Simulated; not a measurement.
A 63-atom cell of C vacancy + C vacancy + Cl interstitial in diamond, charge −1, off equilibrium (a step of a relaxation). The numbers are results of PBE, PAW (plane waves to 420 eV), not measurements. 2×2×2 shifted k-points, no spin polarisation. The relaxation began from the geometry relaxed at the charge before, with small random moves.

```
63
Lattice="7.143 0.000 0.000 0.000 7.143 0.000 0.000 0.000 7.143" Properties=species:S:1:pos:R:3 pbc="T T T"
C     -0.096     1.801     1.803
C      0.911     2.652     2.684
C      1.856    -0.087     1.828
C      1.795     1.826    -0.096
C      2.628     0.866     2.654
C      2.647     2.627     0.897
C      0.008    -0.020     3.609
C      0.018     1.799     5.314
C      0.872     0.870     4.442
C      0.901     2.732     6.240
C      1.796     0.021     5.345
C      1.813     1.776     3.564
C      2.684     0.884     6.200
C      2.679     2.669     4.450
C      0.026     3.598     0.027
C     -0.013     5.323     1.849
C      0.904     4.427     0.880
C      0.869     6.217     2.708
C      1.787     3.588     1.779
C      1.846     5.316     0.001
C      2.676     4.445     2.682
C      2.733     6.234     0.920
C      0.001     3.569     3.576
C      0.012     5.403     5.407
C      0.901     4.464     4.473
C      1.035     6.188     6.216
C      1.790     3.578     5.341
C      1.790     5.343     3.583
C      2.702     4.455     6.254
C      2.701     6.242     4.454
C      3.568    -0.012     0.037
C      3.589     1.764     1.792
C      4.471     0.875     0.925
C      4.450     2.677     2.674
C      5.375    -0.012     1.808
C      5.369     1.802    -0.024
C      6.208     0.894     2.733
C      6.222     2.734     0.907
C      3.574    -0.006     3.579
C      3.582     1.786     5.341
C      4.468     0.899     4.462
C      4.460     2.691     6.247
C      5.396    -0.006     5.409
C      5.338     1.788     3.585
C      6.207     0.978     6.240
C      6.252     2.695     4.463
C      3.580     3.569    -0.005
C      3.587     5.342     1.789
C      4.463     4.464     0.905
C      4.461     6.247     2.704
C      5.349     3.579     1.792
C      5.354     5.356     0.012
C      6.252     4.450     2.696
C      6.216     6.214     1.042
C      3.570     3.571     3.568
C      3.592     5.362     5.360
C      4.475     4.467     4.476
C      4.482     6.244     6.234
C      5.369     3.591     5.364
C      5.363     5.356     3.590
C      6.261     4.446     6.261
C      6.292     6.247     4.465
Cl     0.432     0.455     0.420
```

Which atoms (counted from 1) feel the largest forces, and how much energy is released by the end of this relaxation?


| atom | Fx | Fy | Fz | size (eV/Å) |
|---|---|---|---|---|
| C54 | -0.09 | -1.28 | -2.37 | 2.69 |
| C17 | 0.32 | 2.07 | 1.24 | 2.43 |
| C5 | 2.26 | 0.15 | 0.77 | 2.40 |
| C19 | -0.04 | -2.25 | 0.33 | 2.28 |
| C62 | -1.18 | 0.16 | 1.84 | 2.19 |
Relaxation lowers the energy by 1.28 eV.
